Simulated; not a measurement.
## MoSi2: response to strain

Consider MoSi$_{2}$ (space group I4/mmm, No. 139; a = 3.2168 Å, c = 7.8746 Å; relaxed with 0.1 eV smearing). Axes: x, y, z lie along a, b, c of the conventional cell.

Strains are applied to the cell and any free atomic positions relax; under biaxial strain the out-of-plane vector relaxes too.

All numbers come from plane-wave PAW DFT at the PBE level (unnamed code 420 eV), without spin-orbit coupling.

Notes on the quantities. pressure: mean of the normal stresses, compression positive; energy relative to the base: free energy F.

```json
[
 {"change": "base", "pressure": "0.0 GPa", "energy relative to the base": "0 meV/atom", "shortest interatomic distance": "2.597 Å"},
 {"change": "biaxial strain −4.37 %, plane normal [001], relaxed out of plane", "pressure": "16.0 GPa", "energy relative to the base": "+83 meV/atom", "shortest interatomic distance": "2.551 Å"},
 {"change": "biaxial strain −0.19 %, plane normal [001], relaxed out of plane", "pressure": "0.6 GPa", "energy relative to the base": "+0.1 meV/atom", "shortest interatomic distance": "2.600 Å"},
 {"change": "biaxial strain +1.43 %, plane normal [001], relaxed out of plane", "pressure": "-4.2 GPa", "energy relative to the base": "+7.9 meV/atom", "shortest interatomic distance": "2.581 Å"},
 {"change": "biaxial strain +1.82 %, plane normal [001], relaxed out of plane", "pressure": "-5.3 GPa", "energy relative to the base": "+13 meV/atom", "shortest interatomic distance": "2.577 Å"},
 {"change": "biaxial strain +2.12 %, plane normal [001], relaxed out of plane", "pressure": "-6.1 GPa", "energy relative to the base": "+17 meV/atom", "shortest interatomic distance": "2.574 Å"},
 {"change": "biaxial strain +3.58 %, plane normal [001], relaxed out of plane", "pressure": "-9.6 GPa", "energy relative to the base": "+47 meV/atom", "shortest interatomic distance": "2.561 Å"},
 {"change": "isotropic strain +0.82 %", "pressure": "-4.7 GPa", "energy relative to the base": "+5.1 meV/atom", "shortest interatomic distance": "2.612 Å"},
 {"change": "uniaxial strain ε_xx = −5.61 %", "pressure": "13.1 GPa", "energy relative to the base": "+57 meV/atom", "shortest interatomic distance": "2.568 Å"},
 {"change": "uniaxial strain ε_xx = −2.87 %", "pressure": "6.2 GPa", "energy relative to the base": "+14 meV/atom", "shortest interatomic distance": "2.593 Å"}
]
```

No phonon test of stability was made. The final runs are not spin-polarised.
